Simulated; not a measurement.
## A self-consistent single point of Fe₃Si (Fm-3m, 4 atoms in the cell) with the unnamed code

Method of the run: LDA (PW92), default PAW files made with PBE (plane waves; the unnamed code).

This input was run:

Unnamed-code input:
```yaml
crystal:
  lattice:
    - [0.00000000, 2.79962700, 2.79962700]
    - [2.79962700, 0.00000000, 2.79962700]
    - [2.79962700, 2.79962700, 0.00000000]
  atoms:
    - { symbol: Fe, position: [0.75000000, 0.75000000, 0.75000000], spin: 4.0 }
    - { symbol: Fe, position: [0.25000000, 0.25000000, 0.25000000], spin: 4.0 }
    - { symbol: Fe, position: [0.50000000, 0.50000000, 0.50000000], spin: 4.0 }
    - { symbol: Si, position: [0.00000000, 0.00000000, 0.00000000] }
basis:
  ecutwfc: 420.0
kpoints:
  mp_grid:
    grid: [10, 10, 10]
hamiltonian:
  xc: lda
  pseudopotentials:
    kind: paw
magnetization:
  spin_polarized: true
scf:
  occupations:
    method: gaussian
    width: 0.1
output:
  forces: true
  eigenvalues: true
  stress: true
```

Output (repeated stretches shortened):

```
WARN dft: RAYON_NUM_THREADS=1 ignored (pool sized by the plan → 1); use --threads N
Pseudopotentials: kind: paw
Pseudopotential: Fe, paw, valence charge 16
Pseudopotential: Si, paw, valence charge 4
Crystal: 4 atoms, lattice volume = 43.886 Å³
Basis set: ecut = 420 eV, 869 PW (Γ)
Bands: 39, of which v1, the nominal top of the filled ones, is band 26 counted from 1 (25 counted from 0)
Symmetry: 48 space group operations
Space group: Fm-3m (ITA 225), of the structure as read, at distance tolerance 3.5e-5 Å
Magnetic group: BNS 225.116 (UNI 1618), of the structure as read, at distance tolerance 3.5e-5 Å
k-points: 47 of 1000
PAW frozen core: Fe, regenerated for the run's functional, and the local potential with it
PAW frozen core: Si, regenerated for the run's functional, and the local potential with it
Initial density: superposition of atomic densities (chi_scale 0.1, normalization cell)
Starting moments: Σ|m| = 12 μB on 3 of 4 sites
Initial wavefunctions: pseudopotential atomic-orbital guess
Eigensolver: davidson
Functional: x = slater, c = lda
SCF iter   1: F=—  HF=-13871.507267 eV  |F-HF|=—  |Δ(HF+E_count)|=         —  Δρ=2.73e-1 (↑2.73e-1 ↓1.58e-1)  dr2=5.06e0  dr2_m=1.82e1  M=5.077 μB ∫|m|=5.261 μB  β_m=0.30  ethr=3.10e-3  ⟨swp⟩=6.2  Hψ=13713  notcnv=0  defer=4
Mixer restart at iter 1: flushing history
all-band conjugate gradients solve this SCF's bands
preconditioner: auto → Kerker (q_TF=auto, 2.807 Å⁻¹)
spin=Collinear: Kerker preconditioning applied to the charge; magnetization (m = ρ↑ − ρ↓) channel mixes plain (no charge-response kernel on spin).
SCF iter   2: F=—  HF=-13868.176721 eV  |F-HF|=—  |Δ(HF+E_count)|=    3.33e0  Δρ=1.42e-1 (↑1.42e-1 ↓1.21e-1)  dr2=4.19e-1  dr2_m=6.86e0  M=5.433 μB ∫|m|=5.681 μB  β_m=0.50  ethr=3.10e-3  ⟨swp⟩=2.7  Hψ=6722  notcnv=0  defer=361
SCF iter   3: F=—  HF=-13869.749918 eV  |F-HF|=—  |Δ(HF+E_count)|=    1.57e0  Δρ=6.00e-2 (↑6.00e-2 ↓4.84e-2)  dr2=1.50e-1  dr2_m=1.15e0  M=5.107 μB ∫|m|=5.390 μB  β_m=0.59  ethr=8.05e-4  ⟨swp⟩=3.2  Hψ=7145  notcnv=0  defer=361
SCF iter   4: F=—  HF=-13870.050402 eV  |F-HF|=—  |Δ(HF+E_count)|=   3.00e-1  Δρ=1.58e-2 (↑6.35e-3 ↓1.58e-2)  dr2=2.41e-1  dr2_m=1.39e-2  M=4.927 μB ∫|m|=5.242 μB  β_m=0.76  ethr=2.89e-4  ⟨swp⟩=2.2  Hψ=6128  notcnv=0  defer=363
SCF iter   5: F=—  HF=-13869.983910 eV  |F-HF|=—  |Δ(HF+E_count)|=   6.65e-2  Δρ=1.25e-2 (↑1.25e-2 ↓9.08e-3)  dr2=1.10e-1  dr2_m=8.27e-3  M=4.828 μB ∫|m|=5.113 μB  β_m=0.62  ethr=2.89e-4  ⟨swp⟩=2.4  Hψ=6920  notcnv=0  defer=355
SCF iter   6: F=—  HF=-13869.976062 eV  |F-HF|=—  |Δ(HF+E_count)|=   7.85e-3  Δρ=5.04e-3 (↑5.04e-3 ↓3.32e-3)  dr2=1.60e-2  dr2_m=7.26e-4  M=4.757 μB ∫|m|=5.037 μB  β_m=0.81  ethr=2.12e-4  ⟨swp⟩=2.2  Hψ=6108  notcnv=0  defer=366
SCF iter   7: F=—  HF=-13869.993579 eV  |F-HF|=—  |Δ(HF+E_count)|=   1.75e-2  Δρ=1.25e-3 (↑1.25e-3 ↓7.26e-4)  dr2=4.68e-4  dr2_m=2.90e-4  M=4.825 μB ∫|m|=5.106 μB  β_m=0.90  ethr=3.08e-5  ⟨swp⟩=2.0  Hψ=5792  notcnv=0  defer=366
SCF iter   8: F=—  HF=-13869.993517 eV  |F-HF|=—  |Δ(HF+E_count)|=   6.26e-5  Δρ=2.75e-4 (↑2.75e-4 ↓2.29e-4)  dr2=8.91e-5  dr2_m=2.25e-6  M=4.814 μB ∫|m|=5.093 μB  β_m=0.93  ethr=9.00e-7  ⟨swp⟩=2.4  Hψ=5487  notcnv=0  defer=365
SCF iter   9: F=—  HF=-13869.993515 eV  |F-HF|=—  |Δ(HF+E_count)|=   1.93e-6  Δρ=1.18e-4 (↑1.18e-4 ↓7.45e-5)  dr2=1.44e-5  dr2_m=2.94e-7  M=4.812 μB ∫|m|=5.091 μB  β_m=0.96  ethr=1.71e-7  ⟨swp⟩=1.6  Hψ=4207  notcnv=0  defer=365
SCF iter  10: F=—  HF=-13869.993517 eV  |F-HF|=—  |Δ(HF+E_count)|=   1.85e-6  Δρ=5.01e-5 (↑3.43e-5 ↓5.01e-5)  dr2=1.95e-6  dr2_m=2.19e-7  M=4.813 μB ∫|m|=5.092 μB  β_m=0.98  ethr=2.77e-8  ⟨swp⟩=2.0  Hψ=4414  notcnv=0  defer=365
SCF iter  11: F=—  HF=-13869.993517 eV  |F-HF|=—  |Δ(HF+E_count)|=   9.26e-8  Δρ=1.23e-5 (↑7.32e-6 ↓1.23e-5)  dr2=4.21e-8  dr2_m=2.95e-8  M=4.813 μB ∫|m|=5.092 μB  β_m=0.97  ethr=3.74e-9  ⟨swp⟩=2.0  Hψ=4401  notcnv=0  defer=365
SCF iter  12: F=—  HF=-13869.993517 eV  |F-HF|=—  |Δ(HF+E_count)|=   2.14e-8  Δρ=5.66e-6 (↑2.40e-6 ↓5.66e-6)  dr2=2.07e-8  dr2_m=1.64e-9  M=4.813 μB ∫|m|=5.092 μB  β_m=0.99  ethr=8.09e-11  ⟨swp⟩=2.2  Hψ=4838  notcnv=0  defer=365
SCF iter  13: F=-13869.993517 eV  HF=-13869.993517 eV  |F-HF|=2.07e-9  |Δ(HF+E_count)|=   1.54e-9  Δρ=1.60e-6 (↑1.60e-6 ↓1.10e-6)  dr2=2.23e-9  dr2_m=1.78e-10  M=4.813 μB ∫|m|=5.092 μB  ethr=3.98e-11  ⟨swp⟩=7.1  Hψ=14652  notcnv=0
SCF 1 converged in 13 iterations: F = -13869.993517 eV  dr2 = 2.23e-9
SCF converged after 13 iterations
Magnetization: 4.8132 μB (28.4066 up, 23.5934 down)
Absolute magnetization: 5.0922 μB (∫|ρ↑−ρ↓|, with the PAW one-centre terms)
Spin contamination: 0.0631 ħ² per cell (⟨S²⟩ above its minimum at these occupations)
Per-site moments (μB) at R_I (Å): [(1.215666972574668, 1.0001260925373365), (1.2156669725746685, 1.0001260925373368), (2.457708256659555, 1.0001260925373365), (-0.04467699740698312, 1.0001260925373368)]
Free energy (F): -13869.993517 eV
Harris-Foulkes:  -13869.993517 eV  (|F-HF|=2.07e-9)
Internal energy: -13869.974404 eV  (E = F + TS)
E sigma→0 (E₀):  -13869.983960 eV
Entropy (-TS):   -0.019113 eV (-4.778 meV/atom)
Fermi energy:    17.867170 eV
--- Per-component energies (eV) ---
  E_band       = -616.608269
  E_kinetic    = 1107.261205
  E_local      = -7024.965012  (includes V_loc(G=0)·N_el)
  E_nonlocal   = 689.675430
  E_hartree    = 3008.421557
  E_xc         = -410.760850
  E_vxc        = -507.965494  (∫ρ·V_xc dr)
  E_paw        = -4402.162583  (= ΣΔE_a)
  E_vpaw       = -897.454980  (= ΣTr[D̂ρ^β])
  E_aug_tail   = 0.002520  (compensation charges beyond the density's cutoff)
  E_ewald      = -6838.735610
  E_core_change = 1.288938  (= ΣΔE_core)
  E_smearing   = -0.019113  (= −TS)
  E_closure    = -0.000000  (closes the sum)
  Σ components = -13869.993517   (vs F -13869.993517, Δ=0.00e0)
--- Forces (eV/Å), atoms counted from 1 ---
  atom   1  Fe     0.00000000     0.00000000     0.00000000
   [... zero for the other atoms too ...]
  max |Σ_I F_I| component: 7.40e-17 eV/Å
--- Stress (GPa, compression-positive) ---
      -15.712106      -0.000000       0.000000
       -0.000000     -15.712106       0.000000
        0.000000      -0.000000     -15.712106
  P = ⅓ Tr σ = -15.7121 GPa (-157.121 kbar)
  The stress holds the Pulay correction. Without it, at fixed plane waves, as pw.x and ABINIT print it: P = -15.8688 GPa
--- Band table (eV; the first three rows and the last of 94) ---
  k-point 0 ↑: bands = ["-69.9149", "-68.6928", "-68.6750", "-36.3609", "-36.3609", "-36.3609", "-35.1902", "-35.1902", "-35.1902", "-35.1117", "-35.1117", "-35.1117", "6.2752", "13.3433", "13.3433", "13.5422", "13.5422", "13.5422", "14.6211", [...]
  k-point 1 ↑: bands = ["-69.9147", "-68.6925", "-68.6755", "-36.3614", "-36.3614", "-36.3609", "-35.1881", "-35.1881", "-35.1867", "-35.1157", "-35.1133", "-35.1133", "6.4158", "13.1961", "13.1961", "13.3928", "13.7928", "13.7928", "14.5853", [...]
  k-point 2 ↑: bands = ["-69.9141", "-68.6916", "-68.6770", "-36.3629", "-36.3629", "-36.3610", "-35.1822", "-35.1822", "-35.1775", "-35.1262", "-35.1179", "-35.1179", "6.8259", "12.9575", "13.0812", "13.0812", "14.1750", "14.1750", "14.4459", [...]
  k-point 46 ↓: bands = ["-67.3051", "-67.3028", "-67.1222", "-33.9779", "-33.9213", "-33.8717", "-33.8664", "-33.7773", "-33.7749", "-33.5939", "-33.5647", "-33.5419", "9.3438", "12.1853", "12.8777", "13.6238", "15.0185", "15.9147", "15.9623", [...]
```

The run converged in 13 iterations.

The starting cell comes from a database of computed structures (which also holds hypothetical and non-ambient phases and stackings), without a prior relaxation at this level. Its lattice was rescaled by up to half a per cent. The magnetic order is the one reached from the typed start; others were not searched systematically. With a pressure of about -16 GPa the cell is away from its equilibrium volume at this level. The unnamed code's pressure includes its estimate of the finite-basis (Pulay) stress.
